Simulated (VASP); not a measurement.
ZnS: band gap against strain

ZnS (zinc blende, F-43m, 20.135 Å³/atom and stress up to 0.22 GPa in the relaxed cell, cube axes along x, y and z) under an engineering shear γ in the xy plane. PBE in VASP (plane waves, PAW), 480 eV, 10×10×10 Γ-centred mesh, Gaussian smearing 0.05 eV; ions are relaxed, or left where forces stay under 0.02 eV/Å, within the symmetry of each cell. Gaps are the smallest on the run's k-mesh, which can miss an edge that lies off it, without spin-orbit coupling; in all rows the valence edge lies at Γ and the conduction edge at Γ.

Here s stands for strain and Eg for gap.

```
strain (%)  gap (eV)
----------  --------
0.00           2.025
0.50           2.012
1.00           1.998
1.50           1.984
3.00               ?
```

Fit Eg of the 4 rows that show it with a straight line. Means: s 0.75000, Eg 2.0048. About the means, the sum of products is -0.034250 and the sum of squares of s is 1.2500; the slope is their ratio. Least squares gives Eg = 2.0253 - 0.02740·s. Residuals (row less fit): -0.0003, 0.0004, 0.0001, -0.0002; standard error 0.0004 (degrees of freedom: 2). Over these rows the gap moves by -2.74 ± 0.03 eV per unit strain.

Question: Estimate the missing Eg (s = 3.00); what did the run itself give?

Answer: Eg = 2.0253 - 0.02740 × 3.0 = 1.9431 eV. The calculation gives 1.935 eV, 0.0081 eV below the prediction (9.0 % of the range of Eg in the table). The row lies outside the fitted rows, so this is an extrapolation. The scatter of the fitted rows lies at the last printed digit.

A polynomial of degree 2 through the 6 other runs of the series gives 1.935 there, so most of the miss is curvature that the fit leaves out. Rows are the converged runs of the series near zero and its far end, less any whose ions stayed unrelaxed beside relaxed ones; series whose fitted rows scatter by over a few per cent of the range, as at a crossing or softening among them, aren't shown in this form. Most that stay on the fit to the last digits aren't either.
